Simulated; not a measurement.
Consider the surface energy of the CaF2(111) slab, the mean of its two faces. Reaction: 6 CaF2 (fluorite) → cell A.

Cell A: a slab of CaF2 (fluorite, Fm-3m) cut along (111), 18 atoms, hexagonal cell of 3.90 Å (13.2 Å²), symmetry P-3m1 within 0.02 Å, 17.5 Å thick under 16 Å of vacuum, in-plane vectors held at the crystal's; planes from bottom to top: (F | Ca | F) × 6; all atoms within 0.5 Å of the crystal's sites, in a cell too small to show a reconstruction; spin state with PBE: run without spin, k-point mesh 9×9×1.
```xyz
18
Lattice="3.8969 0.0000 0.0000 1.9485 3.3748 0.0000 0.0000 0.0000 33.5001" Properties=species:S:1:pos:R:3 pbc="T T T"
Ca     1.9485     3.3748    15.1590
Ca     3.8969     2.2499     8.8052
Ca     1.9485     1.1249    11.9763
Ca     1.9485     3.3748    24.6949
Ca     3.8969     2.2499    18.3411
Ca     1.9485     1.1249    21.5238
F      1.9485     1.1249     9.6042
F      1.9485     3.3748    12.7721
F      3.8969     2.2499    15.9546
F      3.8969     2.2499    11.1753
F      1.9485     1.1249    14.3635
F      1.9485     3.3748     7.9920
F      1.9485     1.1249    19.1366
F      1.9485     3.3748    22.3248
F      3.8969     2.2499    25.5081
F      3.8969     2.2499    20.7280
F      1.9485     1.1249    23.8959
F      1.9485     3.3748    17.5455
```

Reference: CaF2 (fluorite, Fm-3m), 3 atoms in the cell, the relaxed perfect crystal repeated, atoms not moved again, k-point mesh 9×9×9 on the run's own vectors.

All numbers come from an electronic-structure code, plane waves with PAW, its PAW set soft_1, cutoff 420 eV. The structures are at rest with PBE, within the held lattices; other levels are single points on them. HSE06 runs on coarser k-point meshes, mended by the PBE difference between the two meshes. Neutral cells; Fermi-Dirac smearing of at most 0.05 eV in the solids, energies taken to zero width. The lattices are those relaxed with PBE, so at other levels the solids can be strained. A dispersion term (D3(BJ), or D4 for r2SCAN) was computed beside these levels and is taken off wherever the name lacks it. Static lattices, no vibrational contributions. No structure search was made; lower ones may exist. Values are for these cell sizes.

Q: What value does HSE06 give?

A: 0.43 J/m², for 6 CaF2 (fluorite) → cell A.
